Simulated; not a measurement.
Starting structure for S on the 1x1 (101) surface of tetragonal HfO2 (a metastable polymorph) (cut with top plane O), one in a 1x1 cell, started at the site 'top O'.

Host crystal: tetragonal HfO2, with a band gap (PBE, scalar-relativistic without spin-orbit coupling).

```
CELL_PARAMETERS angstrom
      3.60437     0.00000     0.00000
      0.00000     6.37980     0.00000
      0.00000     0.00000    27.00000
ATOMIC_POSITIONS crystal
  O  0.50000 0.49823 0.35994
  O  0.00000 0.06249 0.36635
  Hf 0.00000 0.67743 0.39515
  Hf 0.50000 0.20103 0.38953
  O  0.50000 0.82681 0.41413
  O  0.00000 0.39012 0.42622
  O  0.50000 0.16626 0.46739
  O  0.00000 0.72762 0.47620
  Hf 0.00000 0.35300 0.50309
  Hf 0.50000 0.87026 0.49690
  O  0.50000 0.49563 0.52380
  O  0.00000 0.05699 0.53261
  O  0.50000 0.83313 0.57378
  O  0.00000 0.39644 0.58587
  Hf 0.00000 0.02223 0.61047
  Hf 0.50000 0.54583 0.60485
  O  0.50000 0.16076 0.63365
  O  0.00000 0.72503 0.64006
  S  0.00000 0.72503 0.70525
```

Level of theory: PBE (plane waves to 420 eV, PAW).

Set-up: 19 atoms, 7.6 Å thick at the start under the adsorbate (thin: gaps and levels are the slab's own); mesh 6x3x1; 0.01 eV smearing; dipole correction on; 8 atoms held, the rest relaxed; held to the start's symmetry, so lower structures may exist; spin-polarised, no spin-orbit, no U, no dispersion correction. Held atoms (counted from 1): 1, 2, 3, 4, 5, 6, 7, 8.

Which atoms move most when this structure relaxes, how far, and what energy is gained?

the energy falls by 1.47 eV; the adsorbate paired with a surface O atom. The run ends with a moment of 0.0 μB a cell. At the end it is bonded to 2 Hf + O. In PBE it is, or lies within 0.03 eV of, the lowest of the starts that converged. Moves over a fifth of the largest (Å, atoms counted from 1):

```csv
atom,Δx,Δy,Δz
S19,0.00,-0.99,-0.42
O18,0.00,0.25,0.15
Hf16,0.00,-0.08,0.26
Hf15,0.00,0.20,-0.11
```

Path of the relaxation:

| step | E − E_final (eV) | largest force component (eV/Å) |
|---|---|---|
| 1 | 1.473 | 1.951 |
| 3 | 0.975 | 1.158 |
| 4 | 0.711 | 1.265 |
| 6 | 0.181 | 1.587 |
| 8 | 0.021 | 0.403 |
| 10 | 0.002 | 0.189 |
| 11 | 0.000 | 0.061 |
| 13 | 0.000 | 0.018 |
